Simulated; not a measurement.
Start of a relaxation of zinc blende GaP, (110) cell, strained to Si +3.0% (held in plane at the lattice of Si strained by +3 %):

```xyz
4
Lattice="3.9851 0.0000 0.0000 0.0000 5.6314 0.0000 0.0000 0.0000 3.8359" Properties=species:S:1:pos:R:3 pbc="T T T"
Ga     0.0000     0.0000     0.0000
P      1.9926     1.4078     0.0000
Ga     1.9926     2.8157     1.9180
P      0.0000     4.2235     1.9180
```

All values below come from PBE (plane waves to 420 eV, PAW). Spin–orbit coupling is left out. Its k-point mesh 8×6×8, Fermi–Dirac width 0.01 eV.

Held fixed: cell quantities a, b, angles; free forces relaxed under 0.01 eV/Å.

What does it relax into, and how much energy is released?

The energy falls by 0.006 eV, and the end has space group Imm2, which the start had and the run cannot lower.

```xyz
4
Lattice="3.9851 0.0000 0.0000 0.0000 5.6314 0.0000 0.0000 0.0000 3.8534" Properties=species:S:1:pos:R:3 pbc="T T T"
Ga     0.0000     0.0105     0.0000
P      1.9926     1.3973     0.0000
Ga     1.9926     2.8262     1.9267
P      0.0000     4.2130     1.9267
```
